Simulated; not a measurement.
```yaml
crystal:
  lattice:
    - [0.01831, 2.85080, 2.85080]
    - [2.85080, 0.01831, 2.85080]
    - [2.85080, 2.85080, 0.01831]
  atoms:
    - { symbol: Al, position: [0.99953, 0.99953, 0.99953] }
    - { symbol: As, position: [0.75047, 0.75047, 0.75047] }
```

These are PBEsol with spin-orbit coupling, rigid bands (plane waves, PAW) values and carry that method's errors. Condition of this run: uniaxial stress along [111] of -1 GPa (compression positive) (the target of the relaxation). Cell: cell and atoms relaxed with PBEsol, then loaded as said.

### Question
What conductivity effective mass (n e² τ/σ, with σ the diagonal element along a cubic axis) do dilute holes have at 300 K?

### Answer
0.55 mₑ. The stress makes the mass anisotropic: holes are heavier along [111] and lighter across it.

### Question
Predict the electron conductivity mass at 300 K, again from the diagonal element of σ along a cubic axis.

### Answer
0.33 mₑ. Electrons are slightly lighter along [111] than across it.

### Question
And the band gap?

### Answer
1.22 eV at this level; semilocal functionals usually fall short of the measured gap.

Rigid bands, one relaxation time for all states, no polarons.
